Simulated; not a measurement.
## (GaN)6/(ZnO)2 wurtzite (0001) superlattice on GaN

A (0001) superlattice of 6 layers of GaN and 2 of ZnO (both in the wurtzite type), in-plane lattice that of GaN; the cell holds Ga6N6Zn2O2.

Calculation: PBE (plane waves to 420 eV, PAW). Spin–orbit coupling is left out; PBE gaps are too small against experiment. Its k-point mesh 9×9×1, Fermi–Dirac width 0.01 eV.

```
Item                                                                                                  Value
----------------------------------------------------------------------  -----------------------------------
period                                                                                              21.38 Å
in-plane lattice vector                                                                             3.218 Å
strain of bulk ZnO held on this lattice, in plane and along the normal                -1.87 %, then +1.69 %
PBE gap of the superlattice over the mesh and listed points off it      closed, bands overlapping by 0.6 eV
```

```yaml
crystal:
  lattice:
    - [3.21814, 0.00000, 0.00000]
    - [-1.60907, 2.78699, 0.00000]
    - [0.00000, 0.00000, 21.38275]
  atoms:
    - { symbol: Ga, position: [0.33333, 0.66667, 0.00468] }
    - { symbol: N, position: [0.33333, 0.66667, 0.09576] }
    - { symbol: Ga, position: [0.66667, 0.33333, 0.12825] }
    - { symbol: N, position: [0.66667, 0.33333, 0.21902] }
    - { symbol: Ga, position: [0.33333, 0.66667, 0.25126] }
    - { symbol: N, position: [0.33333, 0.66667, 0.34205] }
    - { symbol: Ga, position: [0.66667, 0.33333, 0.37423] }
    - { symbol: N, position: [0.66667, 0.33333, 0.46504] }
    - { symbol: Ga, position: [0.33333, 0.66667, 0.49718] }
    - { symbol: N, position: [0.33333, 0.66667, 0.58804] }
    - { symbol: Ga, position: [0.66667, 0.33333, 0.62054] }
    - { symbol: N, position: [0.66667, 0.33333, 0.71177] }
    - { symbol: Zn, position: [0.33333, 0.66667, 0.73447] }
    - { symbol: O, position: [0.33333, 0.66667, 0.84637] }
    - { symbol: Zn, position: [0.66667, 0.33333, 0.85660] }
    - { symbol: O, position: [0.66667, 0.33333, 0.97613] }
```
